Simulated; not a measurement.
**Defect calculation: Ge on the Ga site (broken-bond start) in beta Ga2O3**

Computed with PBE, PAW (plane waves to 420 eV). A supercell of 120 sites (1×3×2 repeats of a cell of 20 atoms) was used; the energies come from a 2×2×2 shifted sampling of its zone. Sites at the start: the Ga(1) site; at charge −1 started 0.95 Å off site, one bond broken, and at charges 0 and +1 started close to the site. Charged cells carry a point-charge image correction with potential alignment at far atoms. Dielectric constants: PBE linear response of the host. Host gap at this level: 2.01 eV. Finite-size and sampling errors can reach tenths of an eV here. Levels are measured in PBE's own, too narrow, gap. Spin–orbit coupling is left out. Each state is the lowest found from its start.

Charges with a result: +1, 0, −1. Others weren't obtained, and one of them could lie lower, also by skipping a charge.

```json
[
 {"charge": "+1", "moment (μB)": "not spin-polarised", "point group": "Cs", "largest move off a lattice site (Å)": "0.10", "image correction with alignment (eV)": "0.16"},
 {"charge": "0*", "moment (μB)": "quenched", "point group": "Cs", "largest move off a lattice site (Å)": "0.09", "image correction with alignment (eV)": "–"},
 {"charge": "−1†", "moment (μB)": "not spin-polarised", "point group": "–", "largest move off a lattice site (Å)": "0.08", "image correction with alignment (eV)": "0.03"}
]
```

* At this level the carrier isn't localised at the defect: at charge 0 electrons occupy the conduction band. Such a state is shallow or no state of the defect, and this cell gives it no level.

† Not settled in this cell, so no level is given: charge −1: carriers not clearly localised, level within 0.1 eV of a band edge or past it.

Point groups are those of the whole cell at tolerances of 0.03 and 0.1 Å ("near" where only the looser one holds); none is given for unsettled states.

Starting moments that weren't kept: charge 0 began with 1 μB and ended with 0.0.

No other site or start that was run ended lower by more than 0.1 eV.

Flagged in the runs: a doubtful potential alignment, a host whose relaxation on this sampling wasn't shown to rest.
